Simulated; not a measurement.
A structure of GaN-ML on GaN-ML (facing N atop N, which symmetry holds and which is mostly a maximum against sliding; GaN-ML a predicted or substrate-bound sheet, here free) off equilibrium:

```yaml
crystal:
  lattice:
    - [3.20705, 0.00000, 0.00000]
    - [-1.60352, 2.77738, 0.00000]
    - [0.00000, 0.00000, 21.35000]
  atoms:
    - { symbol: Ga, position: [0.33333, 0.66667, 0.42155] }
    - { symbol: N, position: [0.66666, 0.33333, 0.42155] }
    - { symbol: Ga, position: [0.00000, 0.00000, 0.57845] }
    - { symbol: N, position: [0.66666, 0.33333, 0.57845] }
```

The numbers are results of PBE (plane waves to 420 eV, PAW), not measurements. Spin–orbit coupling is left out. Its k-point mesh 12×12×1, Fermi–Dirac width 0.01 eV. A dipole correction is on.

Q: What forces act on the atoms (eV/Å, in the order given)?

A: 
```csv
atom,Fx,Fy,Fz
Ga1,0.000,0.000,-0.137
N2,0.000,0.000,-0.226
Ga3,0.000,0.000,0.137
N4,0.000,0.000,0.226
```
